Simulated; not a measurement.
(BP)4/(BAs)5 zinc blende (111) superlattice on BP

A (111) superlattice of 4 double layers of BP and 5 of BAs (both in the zinc blende type), in-plane lattice that of BP; the cell holds B9P4As5. Offsets are the edge of BAs less that of BP.

Methods: PBE (plane waves to 420 eV, PAW); HSE06 (plane waves to 420 eV, PAW). Geometries and values that name no level are of the first. Spin–orbit coupling is left out; PBE gaps are too small against experiment. Its k-point mesh 9×9×1, Fermi–Dirac width 0.01 eV. HSE06 ran on meshes of its own (9×9×3); its edges and gaps are taken over the mesh and over extra points off it, mostly where PBE has its edges.

- period = 24.57 Å
- in-plane lattice vector = 3.216 Å
- strain of bulk BAs held on this lattice, in plane and along the normal = -5.43 %, then +1.31 %
- PBE gap of the superlattice over the mesh and listed points off it = 0.70 eV
- slope of the mean potential energy in BP = -1.2 MV/cm × e
- slope of the mean potential energy in BAs = +0.6 MV/cm × e
- valence offset, BAs less BP (PBE) = +0.81 eV
- conduction offset, BAs less BP (PBE) = +0.14 eV
- alignment (PBE) = type II (staggered)
- valence offset, BAs less BP (HSE06 edges on the PBE line-up) = +0.86 eV
- conduction offset, BAs less BP (HSE06 edges on the PBE line-up) = +0.08 eV
- alignment (HSE06 edges on the PBE line-up) = type II (staggered)

```yaml
crystal:
  lattice:
    - [3.21621, 0.00000, 0.00000]
    - [-1.60811, 2.78532, 0.00000]
    - [0.00000, 0.00000, 24.56703]
  atoms:
    - { symbol: B, position: [0.00000, 0.00000, 0.99807] }
    - { symbol: P, position: [0.00000, 0.00000, 0.07742] }
    - { symbol: B, position: [0.33333, 0.66667, 0.10418] }
    - { symbol: P, position: [0.33333, 0.66667, 0.18430] }
    - { symbol: B, position: [0.66667, 0.33333, 0.21104] }
    - { symbol: P, position: [0.66667, 0.33333, 0.29119] }
    - { symbol: B, position: [0.00000, 0.00000, 0.31792] }
    - { symbol: P, position: [0.00000, 0.00000, 0.39815] }
    - { symbol: B, position: [0.33333, 0.66667, 0.42440] }
    - { symbol: As, position: [0.33333, 0.66667, 0.50950] }
    - { symbol: B, position: [0.66667, 0.33333, 0.53974] }
    - { symbol: As, position: [0.66667, 0.33333, 0.62401] }
    - { symbol: B, position: [0.00000, 0.00000, 0.65427] }
    - { symbol: As, position: [0.00000, 0.00000, 0.73852] }
    - { symbol: B, position: [0.33333, 0.66667, 0.76877] }
    - { symbol: As, position: [0.33333, 0.66667, 0.85301] }
    - { symbol: B, position: [0.66667, 0.33333, 0.88328] }
    - { symbol: As, position: [0.66667, 0.33333, 0.96742] }
```
